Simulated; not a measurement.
A 64-atom cell of H on the P site in zinc-blende InP, charge +2, off equilibrium (a step of a relaxation). All values below come from PBE, PAW (plane waves to 420 eV). 2×2×2 shifted k-points, no spin polarisation. The relaxation began from host sites, with small random moves. Other starts of this defect can end lower.

```
64
Lattice="11.920 0.000 0.000 0.000 0.000 -11.920 0.000 11.920 0.000" Properties=species:S:1:pos:R:3 pbc="T T T"
In     0.003    -0.040     0.012
In    -0.096     2.882    -3.079
In     3.035     2.928     0.064
In     2.980    -0.033    -2.984
H      1.508     4.417    -1.397
P      1.533     1.506    -4.452
P      4.450     1.511    -1.535
P      4.466     4.418    -4.461
In    -0.074     6.042     0.087
In    -0.003     8.975    -2.971
In     2.978     8.972    -0.002
In     3.085     6.061    -3.071
P      1.492    10.433    -1.490
P      1.438     7.446    -4.460
P      4.451     7.436    -1.446
P      4.474    10.431    -4.478
In    -0.024     0.011    -5.952
In     0.002     2.970    -8.905
In     2.976     2.982    -5.991
In     2.999     0.013    -8.953
P      1.485     4.472    -7.453
P      1.443     1.511   -10.454
P      4.471     1.485    -7.445
P      4.454     4.522   -10.451
In    -0.004     5.957    -5.997
In    -0.014     8.928    -8.952
In     3.003     8.942    -5.962
In     2.983     5.962    -8.910
P      1.489    10.435    -7.453
P      1.539     7.432   -10.449
P      4.476     7.458    -7.452
P      4.474    10.428   -10.424
In     5.948     0.009     0.022
In     5.997     2.977    -2.977
In     8.895     2.977     0.004
In     8.937    -0.004    -3.010
P      7.451     4.472    -1.495
P      7.449     1.484    -4.477
P     10.433     1.489    -1.437
P     10.451     4.519    -4.455
In     5.989     5.960    -0.004
In     5.950     8.931    -2.999
In     8.953     8.929     0.019
In     8.909     5.964    -2.985
P      7.447    10.429    -1.486
P      7.450     7.462    -4.477
P     10.455     7.426    -1.531
P     10.426    10.427    -4.474
In     5.967    -0.010    -5.969
In     5.946     2.961    -8.951
In     8.949     2.962    -5.952
In     8.930    -0.011    -8.931
P      7.449     4.471    -7.453
P      7.444     1.481   -10.423
P     10.423     1.489    -7.451
P     10.436     4.419   -10.433
In     5.958     5.988    -5.957
In     5.968     8.950    -8.933
In     8.928     8.955    -5.972
In     8.939     5.994    -8.942
P      7.442    10.430    -7.453
P      7.443     7.457   -10.434
P     10.428     7.457    -7.447
P     10.424    10.424   -10.423
```

Question: Which atoms (counted from 1) feel the largest forces, and how much energy is released by the end of this relaxation?

Answer: 
```
atom     Fx     Fy     Fz  size (eV/Å)
----  -----  -----  -----  -----------
P22    0.19  -0.08   0.12         0.24
P24    0.05  -0.20   0.08         0.22
P8     0.01   0.22  -0.03         0.22
P56   -0.03   0.21   0.00         0.22
P39   -0.02   0.00  -0.21         0.22
P14    0.21  -0.01  -0.04         0.21
In36   0.00   0.00   0.21         0.21
In60   0.00  -0.20  -0.01         0.20
In57   0.02  -0.20  -0.03         0.20
P40   -0.11  -0.15  -0.06         0.20
P7     0.04  -0.07   0.18         0.20
In9   -0.05  -0.18   0.04         0.19
In2   -0.08  -0.07   0.16         0.19
In43  -0.06   0.03  -0.17         0.19
In27  -0.19   0.00  -0.01         0.19
P30   -0.13   0.09   0.09         0.19
In33   0.00  -0.02  -0.18         0.18
In3   -0.08   0.08  -0.14         0.18
P6    -0.11  -0.09  -0.12         0.18
In51  -0.06   0.17  -0.04         0.18
In12  -0.05  -0.03  -0.17         0.18
P47   -0.11   0.08   0.11         0.18
P15    0.12   0.10  -0.09         0.18
In42   0.05   0.07   0.16         0.18
In20  -0.17  -0.02   0.02         0.17
In17   0.15  -0.06  -0.04         0.17
In50   0.02   0.16   0.05         0.16
In26   0.14   0.04   0.07         0.16
H5     0.05  -0.05   0.10         0.12
In35   0.12   0.00   0.01         0.12
In18  -0.03   0.04  -0.09         0.10
In1   -0.05   0.07  -0.05         0.10
In58  -0.04  -0.05  -0.06         0.09
In25   0.04   0.05   0.06         0.09
In4    0.04   0.07   0.02         0.08
In49  -0.04   0.06   0.04         0.08
In59   0.06  -0.03   0.03         0.07
In34  -0.06  -0.03  -0.02         0.07
In10   0.00  -0.05  -0.04         0.06
In52   0.03   0.04  -0.02         0.06
P61    0.05   0.01   0.01         0.06
P21    0.05  -0.01   0.00         0.05
P32   -0.04   0.01  -0.03         0.05
P55    0.00  -0.04   0.02         0.05
P23   -0.01   0.03  -0.04         0.05
P46    0.01  -0.03   0.03         0.04
P63   -0.02   0.01  -0.03         0.04
In44   0.04   0.01   0.01         0.04
P62    0.03   0.00   0.02         0.04
In11   0.03   0.00   0.03         0.04
P16    0.00  -0.01   0.04         0.04
P31   -0.03  -0.02   0.01         0.04
P45    0.00  -0.03  -0.01         0.03
P37    0.00   0.02   0.02         0.03
In19   0.01   0.01   0.02         0.03
P38    0.01   0.02  -0.01         0.02
P54    0.00   0.02   0.00         0.02
P29   -0.01   0.01  -0.02         0.02
P64    0.02   0.00   0.00         0.02
P53    0.00   0.00   0.02         0.02
In28   0.02   0.00  -0.01         0.02
In41  -0.02   0.00  -0.01         0.02
P13   -0.01   0.00   0.01         0.02
P48    0.01   0.01  -0.01         0.02
```
Relaxation lowers the energy by 0.45 eV.
